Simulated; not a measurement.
**Short convergence ladders for a (100) slab of MgSe (cut from a parent of space group no. 186; 12 atoms in the cell)**

```xyz
12
Lattice="4.2341 0.0000 0.0000 0.0000 6.8372 0.0000 0.0000 0.0000 22.5560" Properties=species:S:1:pos:R:3 pbc="T T T"
Mg     3.1756     3.4070     8.2222
Mg     1.0585     6.8256     7.0000
Se     3.1756     5.9941     8.2222
Se     1.0585     2.5755     7.0000
Mg     1.0585     3.4070    11.8891
Mg     3.1756     6.8256    10.6668
Se     1.0585     5.9941    11.8891
Se     3.1756     2.5755    10.6668
Mg     3.1756     3.4070    15.5560
Mg     1.0585     6.8256    14.3337
Se     3.1756     5.9941    15.5560
Se     1.0585     2.5755    14.3337
```

Base method: LDA (PW92), default PAW files made with PBE (plane waves).

Base settings: basis.ecutwfc = 420 eV; kpoints.mp_grid.grid = 3 2 1; hamiltonian.xc = lda; hamiltonian.pseudopotentials = {kind: paw} (the program's default PAW files); scf.occupations.method = fermi_dirac; scf.occupations.width = 0.05 eV.

The count of work is k-points × plane waves × bands × iterations; it is no time. Core times come from one kind of shared machine, to one figure; runs under 30 s give none.

**The vacuum**

The mesh stays at the base's, so the ladder's end is converged at best in this setting alone.

Only quantities that move along the ladder and can be compared are tabulated; the gap is left out on so coarse a mesh.

```tsv
vacuum between outermost atoms (Å)	free energy less the last step's (meV/atom)	largest difference of a force vector from the last step's (eV/Å)	count of work / last
3.0	-94.29	1.023	0.30
4.0	-37.53	0.456	0.32
5.0	-12.57	0.159	0.40
6.0	-4.25	0.052	0.38
7.0	-1.54	0.018	0.40
8.0	-0.59	0.007	0.43
10.0	-0.09	0.001	0.48
12.0	-0.01	0.000	0.53
14.0	0.01	0.000	0.58
17.0	0.01	0.000	0.66
20.0	0.01	0.001	0.74
25.0	0.00	0.001	0.87
30.0	0.00	0.000	1.0
```

Smallest vacuum between outermost atoms (Å) that holds the forces within 0.02 eV/Å of the last step, with all finer ones: 7.0, at 0.40 of the last step's count of work; the step before is off by 0.052 eV/Å.

Smallest vacuum between outermost atoms (Å) that holds the free energy within 2 meV/atom of the last step, with all finer ones: 7.0, at 0.40 of the last step's count of work; the step before is off by 4.2 meV/atom.

**The k-point mesh**

Only quantities that move along the ladder and can be compared are tabulated.

```tsv
kpoints.mp_grid.grid	free energy less the last step's (meV/atom)	largest difference of a force vector from the last step's (eV/Å)	count of work / last	core time / last (rough)
2 1 1	41.66	0.121	0.057	–
2 2 1	71.27	0.082	0.10	–
3 2 1	11.94	0.017	0.10	–
4 3 1	2.39	0.005	0.15	0.1
5 3 1	0.74	0.003	0.15	0.1
6 4 1	0.14	0.001	0.30	0.3
7 4 1	0.06	0.001	0.30	0.3
8 5 1	0.02	0.000	0.38	0.4
9 6 1	0.00	0.000	0.50	0.5
11 7 1	0.00	0.000	0.60	0.6
13 8 1	0.00	0.000	0.88	0.8
15 9 1	0.00	0.000	1.0	1
```

Coarsest kpoints.mp_grid.grid that holds the forces within 0.005 eV/Å of the last step, with all finer ones: 5 3 1, at 0.15 of the last step's count of work and about 0.1 of the last step's time; the step before is off by 0.005 eV/Å.

Coarsest kpoints.mp_grid.grid that holds the free energy within 0.5 meV/atom of the last step, with all finer ones: 6 4 1, at 0.30 of the last step's count of work and about 0.3 of the last step's time; the step before is off by 0.74 meV/atom.

**The plane-wave cutoff**

The mesh stays at the base's, so the ladder's end is converged at best in this setting alone.

Only quantities that move along the ladder and can be compared are tabulated; the gap is left out on so coarse a mesh.

| basis.ecutwfc | free energy less the last step's (meV/atom) | largest difference of a force vector from the last step's (eV/Å) | count of work / last |
|---|---|---|---|
| 210 eV | 1583.20 | 0.054 | 0.14 |
| 250 eV | 289.14 | 0.006 | 0.19 |
| 295 eV | 30.28 | 0.003 | 0.21 |
| 355 eV | 1.71 | 0.000 | 0.28 |
| 420 eV | 0.64 | 0.000 | 0.35 |
| 505 eV | 0.16 | 0.000 | 0.47 |
| 630 eV | 0.07 | 0.000 | 0.65 |
| 840 eV | 0.00 | 0.000 | 1.0 |

Coarsest basis.ecutwfc that holds the free energy within 5 meV/atom of the last step, with all finer ones: 355 eV, at 0.28 of the last step's count of work; the step before is off by 30 meV/atom.

Coarsest basis.ecutwfc that holds the forces within 0.005 eV/Å of the last step, with all finer ones: 295 eV, at 0.21 of the last step's count of work; the step before is off by 0.006 eV/Å.

On the base run: the starting cell comes from a database of computed structures (which also holds hypothetical and non-ambient phases and stackings), without a prior relaxation at this level. The slab is cut from that crystal, and its faces are unrelaxed. Its lattice was rescaled by up to half a per cent. Spin polarisation is off, though cut faces can carry moments; a gap of a slab can lie between surface states. In the base run, forces exceed 1 eV/Å.

Left out of this page: 1 run of the series outside the window shown, repeating another row's setting, or not comparable.

Keys are those of the program.
